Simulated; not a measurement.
A computed series for CdTe: response to strain

Take CdTe in the rock salt structure (space group Fm-3m, No. 225; a = 6.024 Å; a model cell; relaxed with 0.1 eV smearing) as the base.

Strains are applied to the cell and any free atomic positions relax.

Level of theory: PBE-D3(BJ), no spin-orbit coupling.

```
isotropic strain (%)  pressure (GPa)
--------------------  --------------
0                                0.0
0.82                               ?
2.67                            -3.5
3.04                            -3.9
4.18                            -4.9
```

Question: Fit P = P₀ − Bδ + Cδ² with δ = (1 + ε)³ − 1 to the rows shown and predict the withheld row.

Answer: Least squares on the printed values gives P₀ = 0.0 GPa, B = 51.4 GPa, C = 106 GPa (largest residual 0.0 GPa); this predicts -1.2 GPa, and the run gives -1.3 GPa, in agreement.

No phonon test of stability was made. The base started in Pnma and relaxed to Fm-3m at this level. All final runs are without spin polarisation. This is not the structure that CdTe has at room temperature and ambient pressure.
